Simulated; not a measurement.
MgSe: response to strain

Start from MgSe in the rock salt structure (space group Fm-3m, No. 225; a = 5.391 Å). Axes: x, y, z lie along the cube axes.

Strains are applied to the cell and any free atomic positions relax.

Method: LDA/PAW, no spin-orbit coupling.

Candidates:
(a) uniaxial strain ε_zz = +2.00 %
(b) uniaxial strain ε_zz = −1.50 %
(c) uniaxial strain ε_zz = +3.00 %
(d) uniaxial strain ε_zz = −0.50 %

For the base:

```
Quantity              Result
-------------------  -------
Smallest direct gap  2.60 eV
```

Q: Order them by smallest direct gap, highest first.

A: (b) uniaxial strain ε_zz = −1.50 % (2.68 eV), (d) uniaxial strain ε_zz = −0.50 % (2.63 eV), (a) uniaxial strain ε_zz = +2.00 % (2.40 eV), (c) uniaxial strain ε_zz = +3.00 % (2.31 eV)

Stability against distortions was not tested.
